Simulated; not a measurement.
Start of a relaxation of (InAs)7/(AgI)7 zinc blende (110) superlattice on InAs (AgI held in this type, which need not be the stable form) (the substrate's cell is 0.2 % off cubic on its mesh, so the two in-plane strains differ):

```xyz
28
Lattice="4.3777 0.0000 0.0000 0.0000 6.1789 0.0000 0.0000 0.0000 32.5378" Properties=species:S:1:pos:R:3 pbc="T T T"
In     0.0000     0.0000     0.0000
As     2.1889     1.5447     0.0000
In     2.1889     3.0895     2.1889
As     0.0000     4.6342     2.1889
In     0.0000     0.0000     4.3777
As     2.1889     1.5447     4.3777
In     2.1889     3.0895     6.5666
As     0.0000     4.6342     6.5666
In     0.0000     0.0000     8.7555
As     2.1889     1.5447     8.7555
In     2.1889     3.0895    10.9444
As     0.0000     4.6342    10.9444
In     0.0000     0.0000    13.1332
As     2.1889     1.5447    13.1332
Ag     2.1889     3.0895    15.4574
I      0.0000     4.6342    15.4574
Ag     0.0000     0.0000    17.9168
I      2.1889     1.5447    17.9168
Ag     2.1889     3.0895    20.3761
I      0.0000     4.6342    20.3761
Ag     0.0000     0.0000    22.8355
I      2.1889     1.5447    22.8355
Ag     2.1889     3.0895    25.2949
I      0.0000     4.6342    25.2949
Ag     0.0000     0.0000    27.7543
I      2.1889     1.5447    27.7543
Ag     2.1889     3.0895    30.2137
I      0.0000     4.6342    30.2137
```

Level of theory: PBE (plane waves to 420 eV, PAW). Spin–orbit coupling is left out. Its k-point mesh 7×5×1, Fermi–Dirac width 0.01 eV.

Held fixed: cell quantities a, b, angles; free forces relaxed under 0.02 eV/Å.

Question: What does it relax into, and how much energy is released?

Answer: The energy falls by 1.311 eV, and the end has space group Pmm2, which the start had and the run cannot lower.

```xyz
28
Lattice="4.3777 0.0000 0.0000 0.0000 6.1789 0.0000 0.0000 0.0000 33.0570" Properties=species:S:1:pos:R:3 pbc="T T T"
In     0.0000     0.0602     0.3331
As     2.1889     1.5016     0.0111
In     2.1889     2.9293     2.2559
As     0.0000     4.4717     2.3143
In     0.0000    -0.1344     4.4939
As     2.1889     1.4119     4.4751
In     2.1889     2.9452     6.6714
As     0.0000     4.4895     6.6714
In     0.0000    -0.1344     8.8489
As     2.1889     1.4119     8.8677
In     2.1889     2.9293    11.0869
As     0.0000     4.4717    11.0285
In     0.0000     0.0602    13.0097
As     2.1889     1.5016    13.3317
Ag     2.1889     2.9065    15.4377
I      0.0000     4.7964    15.6827
Ag     0.0000     0.0428    18.1586
I      2.1889     1.8416    18.1323
Ag     2.1889     3.0875    20.6748
I      0.0000     4.9031    20.6709
Ag     0.0000    -0.0030    23.1999
I      2.1889     1.8103    23.1999
Ag     2.1889     3.0875    25.7249
I      0.0000     4.9031    25.7289
Ag     0.0000     0.0428    28.2412
I      2.1889     1.8416    28.2675
Ag     2.1889     2.9065    30.9620
I      0.0000     4.7964    30.7170
```
